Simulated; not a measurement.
System: K vacancy in KCl (Fm-3m) (charge state -1). Method: PBE, PAW (plane waves to 420 eV).

Cell of 64 host sites held at the relaxed PBE lattice; the Γ point alone; Fermi-Dirac width 0.01 eV, spin-restricted; finite-size errors left in. Static, classical nuclei. The charge state is imposed; whether it is stable for some Fermi level was not computed. Forms of the defect that were not tried may lie lower.

Barriers: single points on a 2×2×2 k-point mesh shifted by half a step at the bands' geometries.

Relaxed starting cell (atoms counted from 1):

```yaml
crystal:
  lattice:
    - [12.75682, 0.00000, 0.00000]
    - [0.00000, 12.75682, 0.00000]
    - [0.00000, 0.00000, 12.75682]
  atoms:
    - { symbol: K, position: [0.00026, 0.99987, 0.50023] }
    - { symbol: K, position: [0.00002, 0.49984, 0.00036] }
    - { symbol: K, position: [0.99997, 0.50010, 0.50030] }
    - { symbol: K, position: [0.50004, 0.99960, 0.00040] }
    - { symbol: K, position: [0.50003, 0.99973, 0.50014] }
    - { symbol: K, position: [0.49993, 0.49964, 0.00026] }
    - { symbol: K, position: [0.49996, 0.49988, 0.50035] }
    - { symbol: Cl, position: [0.26203, 0.99954, 0.00026] }
    - { symbol: Cl, position: [0.25178, 0.99987, 0.50000] }
    - { symbol: Cl, position: [0.25166, 0.49971, 0.00030] }
    - { symbol: Cl, position: [0.25058, 0.49978, 0.50019] }
    - { symbol: Cl, position: [0.73765, 0.99951, 0.00021] }
    - { symbol: Cl, position: [0.74811, 0.99985, 0.50021] }
    - { symbol: Cl, position: [0.74818, 0.49961, 0.00013] }
    - { symbol: Cl, position: [0.74940, 0.49982, 0.50026] }
    - { symbol: K, position: [0.99974, 0.24462, 0.24465] }
    - { symbol: K, position: [0.00042, 0.24464, 0.75524] }
    - { symbol: K, position: [0.99974, 0.75549, 0.24478] }
    - { symbol: K, position: [0.99975, 0.75564, 0.75588] }
    - { symbol: K, position: [0.50007, 0.24838, 0.24876] }
    - { symbol: K, position: [0.49981, 0.24844, 0.75154] }
    - { symbol: K, position: [0.49984, 0.75097, 0.24901] }
    - { symbol: K, position: [0.49984, 0.75125, 0.75160] }
    - { symbol: Cl, position: [0.25108, 0.25095, 0.25099] }
    - { symbol: Cl, position: [0.25130, 0.25081, 0.74917] }
    - { symbol: Cl, position: [0.25066, 0.74856, 0.25129] }
    - { symbol: Cl, position: [0.25090, 0.74897, 0.74915] }
    - { symbol: Cl, position: [0.74906, 0.25081, 0.25143] }
    - { symbol: Cl, position: [0.74874, 0.25079, 0.74926] }
    - { symbol: Cl, position: [0.74887, 0.74892, 0.25138] }
    - { symbol: Cl, position: [0.74885, 0.74877, 0.74917] }
    - { symbol: K, position: [0.24428, 0.99968, 0.24476] }
    - { symbol: K, position: [0.24470, 0.99995, 0.75572] }
    - { symbol: K, position: [0.24850, 0.49971, 0.24896] }
    - { symbol: K, position: [0.24869, 0.49999, 0.75149] }
    - { symbol: K, position: [0.75536, 0.99974, 0.24500] }
    - { symbol: K, position: [0.75538, 0.00015, 0.75551] }
    - { symbol: K, position: [0.75114, 0.49987, 0.24887] }
    - { symbol: K, position: [0.75133, 0.49972, 0.75159] }
    - { symbol: Cl, position: [0.99961, 0.00010, 0.26257] }
    - { symbol: Cl, position: [0.99986, 0.00014, 0.73803] }
    - { symbol: Cl, position: [0.99972, 0.49969, 0.25209] }
    - { symbol: Cl, position: [0.00023, 0.50015, 0.74858] }
    - { symbol: Cl, position: [0.49958, 0.99960, 0.25196] }
    - { symbol: Cl, position: [0.49982, 0.99972, 0.74840] }
    - { symbol: Cl, position: [0.50005, 0.49991, 0.25095] }
    - { symbol: Cl, position: [0.50001, 0.49989, 0.74958] }
    - { symbol: K, position: [0.24448, 0.24406, 0.00047] }
    - { symbol: K, position: [0.24898, 0.24859, 0.50002] }
    - { symbol: K, position: [0.24458, 0.75511, 0.00035] }
    - { symbol: K, position: [0.24877, 0.75111, 0.50027] }
    - { symbol: K, position: [0.75573, 0.24390, 0.00034] }
    - { symbol: K, position: [0.75135, 0.24860, 0.50041] }
    - { symbol: K, position: [0.75537, 0.75497, 0.00006] }
    - { symbol: K, position: [0.75133, 0.75110, 0.50036] }
    - { symbol: Cl, position: [0.00004, 0.26184, 0.00001] }
    - { symbol: Cl, position: [0.00018, 0.25193, 0.50049] }
    - { symbol: Cl, position: [0.99982, 0.73762, 0.00038] }
    - { symbol: Cl, position: [0.00004, 0.74823, 0.50028] }
    - { symbol: Cl, position: [0.50010, 0.25150, 0.00026] }
    - { symbol: Cl, position: [0.49993, 0.25035, 0.49997] }
    - { symbol: Cl, position: [0.49999, 0.74787, 0.00032] }
    - { symbol: Cl, position: [0.49988, 0.74924, 0.50024] }
```
Cell charge -1.

End state 1 differs by these moves (Å; atoms that move under 0.08 Å are left out):

```
atom  element     Δx     Δy     Δz
----  -------  -----  -----  -----
1           K   0.00   0.08  -0.06
2           K   0.00  -0.06   0.08
3           K  -0.01  -0.06  -0.06
8          Cl  -0.14   0.00  -0.01
12         Cl   0.15   0.00   0.00
16          K   0.00  -3.04  -3.04
17          K  -0.01   0.07  -0.05
18          K   0.00  -0.06   0.08
19          K   0.00  -0.06  -0.06
24         Cl   0.14  -0.01   0.00
28         Cl  -0.14  -0.01  -0.01
32          K   0.00   0.08   0.08
33          K   0.05   0.02  -0.06
34          K  -0.06  -0.07   0.02
36          K   0.00   0.08   0.07
37          K  -0.05   0.02  -0.06
38          K   0.05  -0.07   0.02
40         Cl   0.01  -0.15  -0.15
41         Cl   0.00  -0.02   0.16
42         Cl   0.00   0.16  -0.01
48          K   0.00   0.08   0.07
49          K  -0.06   0.03  -0.06
50          K   0.05  -0.06   0.03
52          K   0.00   0.08   0.08
53          K   0.05   0.03  -0.06
54          K  -0.05  -0.06   0.03
56         Cl   0.00  -0.14  -0.15
57         Cl   0.00  -0.01   0.16
58         Cl   0.00   0.16  -0.02
```

Task: What is the computed forward and backward barriers to end state 1 (PBE, PAW)?

Result: forward 0.65 eV, backward 0.65 eV; at the saddle point atom 16 has neighbours 2 Cl at 2.85 Å. The saddle point's order was not checked, and it lies on a symmetry element of the cell, where a band can be held.
